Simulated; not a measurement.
# Rock-salt CdSe (high-pressure phase): formation enthalpy by level of theory

No measured value is used here.

```json
[
 {"level (code)": "LDA", "value (eV/atom)": "-0.466"},
 {"level (code)": "PBE-D4", "value (eV/atom)": "-0.505"},
 {"level (code)": "rVV10", "value (eV/atom)": "-0.483"},
 {"level (code)": "r²SCAN-D4", "value (eV/atom)": "-0.672"},
 {"level (code)": "r²SCAN+rVV10", "value (eV/atom)": "-0.668"}
]
```

All rows keep the cubic rock-salt symmetry, so the cell can be a saddle point above a distorted one. Each level is taken at its own relaxed cell. The program's density-functional and Hartree–Fock values are scalar-relativistic unless marked +SOC, with PAW data made under PBE.

The values are static-lattice energies at 0 K against hcp Cd and trigonal Se, with no zero-point or thermal term. Rock-salt CdSe forms under pressure; at ambient pressure CdSe is tetrahedrally coordinated (wurtzite or zinc blende).

The program is a code for electronic structure.
